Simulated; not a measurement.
# Ge (model structure, started from the beta-W type, Pm-3n, No. 223, 8 atoms in the cell): cohesive energy by level of theory

No measured value is used here.

```tsv
level (code)	value (eV/atom)	cell (Å³/atom)
LDA	(withheld)	18.40
PBE	3.35	19.84
PBEsol	3.82	18.81
PBE-D3(BJ)	3.69	18.97
r²SCAN	3.24	19.29
```

Problem. Fill in the missing entries.

Solution. 
- LDA, value (eV/atom): 4.22

Free atoms are spin-polarised, in the lowest state found; at levels without +SOC their spin–orbit coupling is left out.  Each level is taken at its own relaxed cell. At PBE-D3(BJ) an interatomic distance lies near a switch of the dispersion term, which can move the cell. Cutoffs differ between the levels. The program's density-functional and Hartree–Fock values are scalar-relativistic unless marked +SOC, with PAW data made under PBE.

A model structure was made by putting elements into a prototype or built by hand; it is no filed structure, need not be a known phase, and can be a saddle point held by its symmetry.
